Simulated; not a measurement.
**(BeTe)2/(ZnSe)6 zinc blende (001) superlattice on Ge**

A (001) superlattice of 2 double layers of BeTe and 6 of ZnSe (both in the zinc blende type), in-plane lattice that of Ge; the cell holds Be2Te2Zn6Se6; its two interfaces are unlike, and offsets are their mean.

Computed with PBE (plane waves to 420 eV, PAW). Scalar-relativistic, without spin–orbit coupling; with elements this heavy it can move edges by tenths of an eV. Its k-point mesh 6×6×1, Fermi–Dirac width 0.01 eV.

* **period**: 22.67 Å
* **in-plane lattice vector**: 4.078 Å
* **strain of bulk BeTe held on this lattice, in plane and along the normal**: +1.82 %, then -1.37 %
* **strain of bulk ZnSe held on this lattice, in plane and along the normal**: +0.59 %, then -0.68 %
* **PBE gap of the superlattice over the mesh and listed points off it**: 1.11 eV

```yaml
crystal:
  lattice:
    - [4.07765, 0.00000, 0.00000]
    - [0.00000, 4.07765, 0.00000]
    - [0.00000, 0.00000, 22.67461]
  atoms:
    - { symbol: Be, position: [0.00000, 0.00000, 0.99189] }
    - { symbol: Te, position: [0.50000, 0.00000, 0.05340] }
    - { symbol: Be, position: [0.50000, 0.50000, 0.11505] }
    - { symbol: Te, position: [0.00000, 0.50000, 0.17585] }
    - { symbol: Zn, position: [0.00000, 0.00000, 0.24917] }
    - { symbol: Se, position: [0.50000, 0.00000, 0.31194] }
    - { symbol: Zn, position: [0.50000, 0.50000, 0.37493] }
    - { symbol: Se, position: [0.00000, 0.50000, 0.43773] }
    - { symbol: Zn, position: [0.00000, 0.00000, 0.50054] }
    - { symbol: Se, position: [0.50000, 0.00000, 0.56337] }
    - { symbol: Zn, position: [0.50000, 0.50000, 0.62613] }
    - { symbol: Se, position: [0.00000, 0.50000, 0.68896] }
    - { symbol: Zn, position: [0.00000, 0.00000, 0.75170] }
    - { symbol: Se, position: [0.50000, 0.00000, 0.81454] }
    - { symbol: Zn, position: [0.50000, 0.50000, 0.87721] }
    - { symbol: Se, position: [0.00000, 0.50000, 0.94073] }
```
